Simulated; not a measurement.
Consider the following.

```yaml
crystal:
  lattice:
    - [0.00000, 2.19534, 2.19534]
    - [2.19534, 0.00000, 2.19534]
    - [2.19534, 2.19534, 0.00000]
  atoms:
    - { symbol: Ga, position: [0.00000, 0.00000, 0.00000] }
    - { symbol: N, position: [0.25000, 0.25000, 0.25000] }
```

These are r2SCAN with spin-orbit coupling, rigid bands (plane waves, PAW) values and carry that method's errors. Condition of this run: hydrostatic pressure of 16 GPa (compression positive) (the target of the relaxation). Cell: cell and atoms relaxed with PBEsol, then loaded as said.

Q: What conductivity effective mass do dilute holes have at 300 K?

A: 0.92 mₑ.

Q: What conductivity effective mass do dilute electrons have at 300 K?

A: 0.21 mₑ.

Q: And the band gap?

A: 2.65 eV at this level; semilocal functionals usually fall short of the measured gap.

Rigid bands, one relaxation time for all states, no polarons. Geometry: cell and atoms relaxed with PBEsol.

GaN under load (space group F-43m) is not the form stable at room temperature and pressure; it is a metastable, high-pressure, high- or low-temperature or hypothetical form.
